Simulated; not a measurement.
Results of PBEsol (plane waves, PAW) for AlB2-type AlB₂.

Run with plane-wave cutoff 520 eV, 24×24×20 k mesh (along the axes of the cell as run), Fermi–Dirac smearing of a width set by the program, scalar-relativistic PAW data made under PBE.

Computed at the level's own relaxed cell.

Hill averages of the elastic tensor: K = 190.1 GPa, G = 121.7 GPa. Volume 8.468 Å³/atom, mean atomic mass 16.201 u.

Question: Work out the density, the sound velocities of a polycrystal and the elastic Debye temperature, and Pugh's ratio at this level.

Answer: ρ = 1.66054 × 16.201/8.468 = 3.177 g/cm³. v_l = √[(K + 4G/3)/ρ] = 10.531 km/s and v_t = √(G/ρ) = 6.189 km/s. The mean follows from 3/v_m³ = 1/v_l³ + 2/v_t³: v_m = 6.860 km/s. Θ_D = (ħ/k_B) v_m (6π²/V)^(1/3) = 76.38 K Å s/km × 6.860 × 1.9123 Å⁻¹ = 1002 K, counting all atoms of the cell. K/G = 1.56, to be set beside Pugh's rough bound of 1.75 between brittle and ductile metals. The crystal is strongly anisotropic: the Voigt and Reuss bounds on G are 158.6 and 84.8 GPa, so the velocities, Θ_D and K/G from the Hill average are rough, and K/G can't settle on which side of Pugh's bound it lies.
